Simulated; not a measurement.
Start of a relaxation of (AlP)5/(GaP)1 zinc blende (111) superlattice on GaAs:

```
CELL_PARAMETERS angstrom
      4.06308     0.00000     0.00000
     -2.03154     3.51873     0.00000
      0.00000     0.00000    18.48702
ATOMIC_POSITIONS crystal
  Al 0.00000 0.00000 0.00000
  P  0.00000 0.00000 0.12500
  Al 0.33333 0.66667 0.16667
  P  0.33333 0.66667 0.29167
  Al 0.66667 0.33333 0.33333
  P  0.66667 0.33333 0.45833
  Al 0.00000 0.00000 0.50000
  P  0.00000 0.00000 0.62500
  Al 0.33333 0.66667 0.66667
  P  0.33333 0.66667 0.79167
  Ga 0.66667 0.33333 0.83333
  P  0.66667 0.33333 0.95833
```

Calculation: PBE (plane waves to 420 eV, PAW). Scalar-relativistic, without spin–orbit coupling. Its k-point mesh 9×9×2, Fermi–Dirac width 0.01 eV.

Held fixed: cell quantities a, b, angles; free forces relaxed under 0.02 eV/Å.

**Question.** What does it relax into, and how much energy is released?

**Answer.** The energy falls by 0.135 eV, and the end has space group P3m1, which the start had and the run cannot lower.

```
CELL_PARAMETERS angstrom
      4.06308     0.00000     0.00000
     -2.03154     3.51873     0.00000
      0.00000     0.00000    18.69989
ATOMIC_POSITIONS crystal
  Al 0.00000 0.00000 0.99881
  P  0.00000 0.00000 0.12656
  Al 0.33333 0.66667 0.16547
  P  0.33333 0.66667 0.29313
  Al 0.66667 0.33333 0.33202
  P  0.66667 0.33333 0.45968
  Al 0.00000 0.00000 0.49858
  P  0.00000 0.00000 0.62626
  Al 0.33333 0.66667 0.66489
  P  0.33333 0.66667 0.79223
  Ga 0.66667 0.33333 0.83211
  P  0.66667 0.33333 0.96024
```
